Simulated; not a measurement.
```xyz
5
Lattice="3.8462 0.0000 0.0000 0.0000 3.8462 0.0000 0.0000 0.0000 3.8462" Properties=species:S:1:pos:R:3 pbc="T T T"
Sr     0.0000     0.0000     0.0000
Ti     1.9231     1.9231     1.9231
O      0.0000     1.9231     1.9231
O      1.9231     1.9231     0.0000
O      1.9231     0.0000     1.9231
```

A single point on SrTiO3 with a change (pressure 7 GPa), its geometry relaxed with PBEsol.

All numbers come from PBEsol, spin-orbit coupling included. Γ-centred 9×9×9 mesh, Fermi–Dirac width 0.05 eV.

**Question.** Predict the width of the top valence band and the hole mass.

**Answer.** Width of the top valence band: 1.08 eV
Hole mass (degenerate bands, along [100]): 0.75, 2.0 mₑ (at R)

Single points use the geometry relaxed with PBEsol. The levels and masses belong to the bands next to the band gap. Load acts through the strain it causes; cell and atoms are relaxed under it. Masses are band curvatures over ±0.01 Å⁻¹ around the edge. Whether these cells are dynamically stable was not tested. Competing high-pressure phases were not computed. The cell was made from SrTiO3 in the cubic perovskite structure (space group Pm-3m, No. 221) by this change: pressure 7 GPa. Many cubic perovskites are stable only at high temperature; tilts and polar distortions were not tested.
